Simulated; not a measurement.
System: O vacancy in TiO2 (Pbca) (charge state +2). The step: one O atom jumps into the vacancy from a nearby O site; the atom moves 1.52 Å along (-0.22, 0.01, -0.18) of the unit cell; the moving atom starts with neighbours Ti at 1.84, Ti at 1.84 Å and ends with Ti at 1.84, Ti at 1.84 Å. DFT values are from the program (plane-wave PAW, 420 eV unless said) in a cell of 96 host sites, spin-restricted, static, with no finite-size correction. The charge state is imposed; whether it is stable for some Fermi level was not computed. Forms of the defect that were not tried may lie lower. For the PBE band: the saddle point's order was not checked, and it lies on a symmetry element of the cell, where a band can be held.

| Level | Forward barrier (eV) | Cost of the band or of the saddle's single point |
|---|---|---|
| CHGNet universal potential (has no charge state), its own band | 0.22 | - |
| PBE, the Γ point alone, band relaxed | 0.07 | very roughly 20 core-minutes |
| PBE, a 2×2×2 k-point mesh shifted by half a step, same geometries | 0.08 | about 7 core-minutes (a rough figure) |
| r2SCAN at 500 eV, the Γ point alone, same geometries | 0.05 | about 2.1 core-minutes (a rough figure) |

The program is a first-principles code.
